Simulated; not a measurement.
The starting structures come from a database of crystals and need not be the phases stable at ambient conditions.

# Evanescent states of Ba2ZrS4 (I4/mmm, not sure to be the ambient phase, 7 atoms a cell, 28.2 Å³ an atom) along the normal of (100)

Computed with r2SCAN (plane waves, PAW).

No gap correction and no spin-orbit coupling; mid-gap values are interpolated between computed energies.

Energies count from the valence-band top; κ is the least over a 6×2 mesh across the current.

```csv
E (eV),κ (1/Å),where
0.03,0.109,Γ
0.09,0.121,Γ
0.15,0.130,Γ
0.21,0.139,Γ
0.27,[?],Γ
0.33,[?],Γ
0.39,[?],Γ
0.45,[?],Γ
0.51,[?],Γ
0.57,[?],Γ
0.63,[?],Γ
0.69,[?],Γ
0.75,0.093,Γ
0.81,0.078,Γ
0.87,0.058,Γ
0.93,0.021,Γ
```

Question: Some entries are withheld; supply them.

Answer: 
- 0.27, κ (1/Å): 0.146
- 0.33, κ (1/Å): 0.146
- 0.39, κ (1/Å): 0.142
- 0.45, κ (1/Å): 0.137
- 0.51, κ (1/Å): 0.131
- 0.57, κ (1/Å): 0.124
- 0.63, κ (1/Å): 0.116
- 0.69, κ (1/Å): 0.105
